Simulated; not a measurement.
Take SiC in the zinc blende structure (space group F-43m, No. 216; a = 4.357 Å) as the base. Axes: x, y, z lie along the cube axes.

Level of theory: PBEsol, no SOC.

It is then changed as follows: the cell is scaled by 1.0250 in all directions; the atoms relax in the strained cell.

Q: Predict the stress tensor and what it implies for the stiffness.

A: Stress of the strained cell less that of the base (GPa, compression positive):
```
 -14.20    0.00    0.00
   0.00  -14.20    0.00
   0.00    0.00  -14.20
```

Then B = −ΔP/(ΔV/V₀) with ΔV/V₀ = 0.0769 gives secant stiffness values (nonlinear terms included at this strain): B ≈ 185 GPa.

As a check, the harmonic strain energy −½ V₀ Δσ:ε is 34 meV/atom; the computed energy rise is 37 meV/atom.

No phonon test of stability was made.
